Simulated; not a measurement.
A self-consistent single point of the (111) slab of Cd (cut from a parent of space group no. 194; 20 atoms in the cell) with the program.

Method of the run: revPBE-D3BJ, PAW files made with PBE (plane waves).

```
CELL_PARAMETERS angstrom
      5.43701     0.00000     0.00000
      2.71850    10.22116     0.00000
      0.00000     0.00000    17.37420
ATOMIC_POSITIONS crystal
  Cd 0.79843 0.86147 0.35480
  Cd 0.04254 0.37326 0.31012
  Cd 0.83126 0.12915 0.28778
  Cd 0.25382 0.61736 0.33246
  Cd 0.31022 0.83789 0.44415
  Cd 0.55433 0.34968 0.39948
  Cd 0.34305 0.10557 0.37714
  Cd 0.76561 0.59379 0.42181
  Cd 0.82201 0.81431 0.53351
  Cd 0.06612 0.32610 0.48883
  Cd 0.85484 0.08199 0.46649
  Cd 0.27740 0.57020 0.51117
  Cd 0.33380 0.79073 0.62286
  Cd 0.57791 0.30252 0.57818
  Cd 0.36663 0.05842 0.55585
  Cd 0.78919 0.54663 0.60052
  Cd 0.84559 0.76715 0.71222
  Cd 0.08970 0.27894 0.66754
  Cd 0.87842 0.03483 0.64520
  Cd 0.30098 0.52305 0.68988
```

Reference input (self-consistent single point, DFT, revPBE, plane waves, PAW files made with PBE): basis.ecutwfc = 420 eV; kpoints.mp_grid.grid = 4 2 1; hamiltonian.xc = revpbe; hamiltonian.pseudopotentials = {kind: paw} (the program's default PAW files); scf.occupations.method = cold; scf.occupations.width = 0.136 eV; efield.axis = 3; efield.dipole_correction = true. This run's input differs from it in these lines:

```diff
@@ -33,2 +33,3 @@
   xc: revpbe
+  dispersion: d3bj
   pseudopotentials: { paw: { folder: ./paw }, kind: paw }
```

Log, with long lists cut:

```
SCF iter   1: F=—  HF=-165217.116156 eV  |F-HF|=—  |Δ(HF+E_count)|=         —  Δρ=1.50e-2  dr2=2.85e0  ethr=6.90e-4  p=0.000 e·Å  D=1.44e-13 V/Å  ΔV_dip=-0.00 eV  dr2_dipole=9.66e-5  V_vac-E_F(+/−)=3.75/3.75 eV  ⟨swp⟩=4.0  Hψ=7436  notcnv=0
all-band conjugate gradients solve this SCF's bands
efield: sawtooth ramp at fractional position 0.9500 (placed from the atoms, in the widest stretch of the axis that holds none …
   [... lines left out ...]
WARN: efield: at this solve's end the planar-averaged density reaches 1.36e-4 e/Å³ inside the ramp window [0.8924, 0.1076] (bound 1e-5 e/Å³) …
SCF 1 converged in 11 iterations: F = -165216.570252 eV  dr2 = 9.17e-9
Stability not checked (fill_not_monotonic)
Free energy (F): -165216.570252 eV
Internal energy: -165216.565472 eV  (E = F + TS)
E sigma→0 (E₀):  -165216.568658 eV
Entropy (-TS):   -0.004780 eV (-0.239 meV/atom)
Fermi energy:    4.417099 eV
Dipole field:    D = -0.000006 V/Å  (p = -0.000034 e·Å, saw-weighted, corrected)
Work function:   Φ+ = withheld (plateau slope 1.2e-2 eV/Å)   Φ− = withheld (plateau slope 1.2e-2 eV/Å)
Levels:          The Fermi level and band energies are counted from a zero that moves with the ramp; work functions are not
   [... lines left out ...]
  atom  14  Cd    -0.03871928    -0.05133974     0.12882799
  atom  15  Cd     0.15917190    -0.07711407     0.10575434
  atom  16  Cd    -0.15526632    -0.05890055     0.03797874
  atom  17  Cd     0.06273672     0.01704436    -0.07923581
  atom  18  Cd     0.00051309    -0.01335324     0.09204546
  atom  19  Cd     0.04735387     0.07995564     0.26059926
  atom  20  Cd    -0.13569943    -0.01763246     0.07416242
```

The run converged in 11 iterations. Against the reference run the largest force goes from 0.471 to 0.277 eV/Å.

The starting cell was generated: these elements placed on a structure prototype, without a prior relaxation; it need not be a known phase or ordering of this composition. The slab is cut from that crystal, and its faces are unrelaxed. Its lattice was rescaled in the plane by a random factor within 2.5 % of one.

Cost on one core of a shared machine: roughly 80 s.

Keys are those of the program.
